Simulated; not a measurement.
A periodic cell of CdS (wurtzite) whose third vector is tilted, so that it holds one planar fault; atoms relaxed along the normal.

```
CELL_PARAMETERS angstrom
      7.26849     0.00000     0.00000
      0.00000     8.01505     0.00000
      0.00000     5.67166    14.30123
ATOMIC_POSITIONS crystal
  Cd 0.00000 0.17572 0.13941
  S  0.33333 0.28486 0.11178
  Cd 0.33333 0.62548 0.01673
  S  0.00000 0.12823 0.98240
  Cd 0.50000 0.12548 0.01673
  S  0.83333 0.62823 0.98240
  Cd 0.83333 0.67572 0.13941
  S  0.50000 0.78486 0.11178
  Cd 0.00000 0.27166 0.39122
  S  0.33333 0.38309 0.36035
  Cd 0.33333 0.72198 0.26773
  S  0.00000 0.83420 0.23574
  Cd 0.50000 0.22198 0.26773
  S  0.83333 0.33420 0.23574
  Cd 0.83333 0.77166 0.39122
  S  0.50000 0.88309 0.36035
  Cd 0.00000 0.36934 0.64059
  S  0.33333 0.48134 0.60889
  Cd 0.33333 0.82067 0.51566
  S  0.00000 0.93224 0.48460
  Cd 0.50000 0.32067 0.51566
  S  0.83333 0.43224 0.48460
  Cd 0.83333 0.86934 0.64059
  S  0.50000 0.98134 0.60889
  Cd 0.00000 0.46722 0.88966
  S  0.33333 0.57806 0.85961
  Cd 0.33333 0.91986 0.76288
  S  0.00000 0.03076 0.73275
  Cd 0.50000 0.41986 0.76288
  S  0.83333 0.53076 0.73275
  Cd 0.83333 0.96722 0.88966
  S  0.50000 0.07806 0.85961
```

k-points: Γ-centred 4×3×2 mesh; occupations: Fermi-Dirac, 0.050 eV; spin polarisation not allowed. Scalar-relativistic, no spin-orbit coupling.

Question: By how much is the crystal slipped, and what fault energy does the program with PBE give against the unslipped cell?

Answer: On the pyramidal II {11-22} plane the upper crystal moved by 11/18 of 1/3<11-23>, a shift of (0.00, 4.90) Å; the fault energy is 657 mJ/m² at the held height of the stack.
